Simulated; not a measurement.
C in the zinc blende type, held in plane at the (110) lattices named and relaxed along the normal. Left out are strains over 5 % and unequal in-plane strains.

Values marked by level come from PBE (plane waves to 420 eV, PAW); r2SCAN (plane waves to 500 eV, PAW); HSE06 (plane waves to 420 eV, PAW). Geometries and values that name no level are of the first. Scalar-relativistic, without spin–orbit coupling; PBE gaps are too small against experiment. HSE06 ran on meshes of its own (8×6×8, 8×5×8); its edges and gaps are taken over the mesh and over extra points off it, mostly where PBE has its edges.

| in-plane lattice of | in-plane strain (%) | strain along the normal (%) |
|---|---|---|
| C -2 % | -2.000 | 0.31 |
| BN -3 % | -1.560 | withheld |
| BN -1 % | 0.4700 | -0.06 |
| BN | 1.490 | -0.18 |
| BN +1 % | 2.500 | -0.29 |
| BN +3 % | 4.530 | -0.46 |

Q: Fit y = a + b x to the rows shown by least squares, with x the second column and y the third, and predict the withheld row.

A: The fit gives a = 0.029 and b = -0.118, with a root-mean-square miss of 0.037 on the rows shown. At x = -1.560 it predicts 0.21; the run gives 0.23, a miss of -0.02.
